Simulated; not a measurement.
**Chalcopyrite LiInTe2: lattice parameter a by level of theory**

No measured value is used here.

Put these levels in order of the lattice parameter a that they give for chalcopyrite LiInTe2, smallest first: LDA, PBE, r²SCAN+rVV10.

LDA (6.313 Å), r²SCAN+rVV10 (6.439 Å), PBE (6.528 Å)

Cutoffs differ between the levels. The program's density-functional and Hartree–Fock values are scalar-relativistic unless marked +SOC, with PAW data made under PBE.
